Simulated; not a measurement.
**The (111) surface of beta Ga2O3 in its 1x1 cell (cut with top plane 2 Ga, bottom plane 2 Ga), relaxed from an ideal cut (the real face may reconstruct), outermost plane spacing 0.23 Å in the ideal cut (one of several cuts of this face), with 4 Ga a cell over the bulk's ratio, from a spin-polarised start (in the relaxation 2 Ga–Ga bonds formed)**

All values below come from PBE (plane waves to 420 eV, PAW).

Set-up: 44 atoms, Ga20O24, 10.9 Å thick at the start; mesh 4x4x1; 0.025 eV smearing; dipole correction on; all atoms relaxed; start symmetry kept, larger cells not searched; spin-polarised from one start with parallel moments (other orders not tried), no spin-orbit, no U. Its gap by band count is narrow, 0.07 eV on this mesh, and the smearing reaches across it. The starting moment vanished.

```
Item                                                                                                Result
-------------------------------------------------------------------  -------------------------------------
ionisation potential (bulk valence edge below the top vacuum level)                                6.27 eV
energy released by relaxation                                                                      1.57 eV
cost                                                                 about 2.2 core-hours (a rough figure)
```
